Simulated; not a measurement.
# SnO2 (P4₂/mnm, No. 136, 12 atoms in the cell; start mp-1041584): band gap by level of theory

No measured value is used here.

| level (code) | value (eV) |
|---|---|
| LDA | 0.87 |
| PBEsol+SOC | 0.93 (direct) |
| r²SCAN+SOC | 1.69 (direct) |
| HSE06+SOC | ___ |
| PBE0 | 3.46 |

Q: Complete the blanks.

A: 
- HSE06+SOC, value (eV): 2.76 (direct)

Computed values are for a static lattice. Spin–orbit coupling is included only where a level's name says +SOC; with heavier elements it mostly lowers gaps and can invert bands.  PBEsol+SOC, r²SCAN+SOC: the gap is read on the k mesh or supercell of the run alone and can be too large. Values are at the PBEsol cell. Cutoffs and k meshes differ between the levels. The program's density-functional and Hartree–Fock values are scalar-relativistic unless marked +SOC, with PAW data made under PBE.

A start named mp-… is a Materials Project structure, which need not be a measured phase.
